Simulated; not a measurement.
System: Ca₃AsN (Pm-3m, No. 221, 5 atoms in the cell; start mp-7223). Method: PBEsol (PAW).

Numerical settings: plane-wave cutoff 500 eV, 8×8×8 k mesh, Fermi–Dirac smearing 0.05 eV, scalar-relativistic PAW data made under PBE.

Cell (relaxed at this level):

```xyz
5
Lattice="4.7030 0.0000 0.0000 0.0000 4.7030 0.0000 0.0000 0.0000 4.7030" Properties=species:S:1:pos:R:3 pbc="T T T"
Ca     2.3515     2.3515     0.0000
Ca     0.0000     2.3515     2.3515
Ca     2.3515     0.0000     2.3515
As     0.0000     0.0000     0.0000
N      2.3515     2.3515     2.3515
```

Problem. What does this level give for the band gap?

Solution. 
- band gap = 0.63 eV (on the SCF k mesh)

Note: the relaxation could not lower the start's symmetry, so the cell can be a saddle point above a distorted one.

Spin–orbit coupling is not included.

Static lattice: no zero-point or thermal effects.

A start named mp-… is a Materials Project structure, which need not be a measured phase.
